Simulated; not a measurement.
# Sb2Te3: response to strain

Take Sb2Te3 in the Bi2Te3 type structure (space group R-3m, No. 166) as the base.

```
CELL_PARAMETERS angstrom
      2.14354     1.23757    10.30990
     -2.14354     1.23757    10.30990
      0.00000    -2.47514    10.30990
ATOMIC_POSITIONS crystal
  Sb 0.39727 0.39727 0.39727
  Sb 0.60273 0.60273 0.60273
  Te 0.00000 0.00000 0.00000
  Te 0.21451 0.21451 0.21451
  Te 0.78549 0.78549 0.78549
```

Cartesian axes are those of the cell as printed.

Strains are applied to the cell and any free atomic positions relax; under biaxial strain the out-of-plane vector relaxes too.

Computed with DFT with r2SCAN+rVV10, PAW potentials and a 500 eV plane-wave cutoff, without spin-orbit coupling, earlier PAW set.

Notes on the quantities. pressure: mean of the normal stresses, compression positive; energy relative to the base: free energy F.

```tsv
case	pressure	energy relative to the base	band gap	shortest interatomic distance
base	0.00 GPa	0 meV/atom	0.27 eV	3.001 Å
biaxial strain −2.70 %, plane normal [001], relaxed out of plane	1.49 GPa	+12 meV/atom	0.21 eV	2.974 Å
biaxial strain −0.36 %, plane normal [001], relaxed out of plane	0.19 GPa	+0.2 meV/atom	0.29 eV	2.998 Å
isotropic strain −4.25 %	6.5 GPa	+70 meV/atom	zero	2.939 Å
isotropic strain −1.98 %	…	…	zero	2.973 Å
isotropic strain −1.37 %	1.60 GPa	+6.3 meV/atom	0.14 eV	2.982 Å
uniaxial strain ε_zz = −0.71 %	0.18 GPa	+0.2 meV/atom	0.22 eV	3.001 Å
```

Question: Some entries are withheld; estimate them.

Answer: 
- isotropic strain −1.98 %, pressure: 2.5 GPa
- isotropic strain −1.98 %, energy relative to the base: +14 meV/atom

A case with no gap was solved on a k-mesh chosen for an insulator, which is coarse for it. Spin-orbit coupling, missing from the scalar runs, can matter with Sb and Te. Whether these cells are dynamically stable was not tested. All final runs are without spin polarisation. Gaps under 0.05 eV, about the width of the smearing, are given as zero. A zero or small gap of Sb2Te3 can be the functional's error rather than a property of the material.
